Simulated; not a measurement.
## What biaxial strain +1.67 %, plane normal [111], relaxed out of plane does to HfC

The reference is HfC in the rock salt structure (space group Fm-3m, No. 225; a = 4.6513 Å; relaxed with 0.1 eV smearing). Axes: x, y, z lie along the cube axes.

The change: tensile biaxial strain of 1.67 % in the plane normal to [111], as in epitaxy on a mismatched substrate; the out-of-plane cell vector and the atoms relax.

Calculations: PBE (PAW; 420 eV plane waves; spin-orbit coupling left out). Settings: 21×21×21 k-points, 0.1 eV Fermi–Dirac smearing.

- Volume per atom: 12.89 Å³ (base 12.58 Å³)
- Space group: R-3m (No. 166) (base Fm-3m (No. 225))
- Shortest interatomic distance: 2.345 Å (base 2.326 Å)
- Energy relative to the base (free energy F): +11 meV/atom
- Pressure (mean of the normal stresses, compression positive): -5.4 GPa (base 0.0 GPa)
- Band gap: zero (base zero)
- Out-of-plane strain: -0.86 %
- Ratio −ε⊥/ε∥: 0.52
- Mean in-plane stress (compression positive): -8.2 GPa

Final structure (turned so that z lies along the plane normal):

```
HfC
1.0
    3.34389     0.00000     0.00000
    1.67195     2.89590     0.00000
    1.67195    -0.96530     2.66232
Hf C
1 1
Direct
  0.00000   0.00000   0.00000
  0.00000   0.50000   0.50000
```

No phonon test of stability was made. All final runs are without spin polarisation.
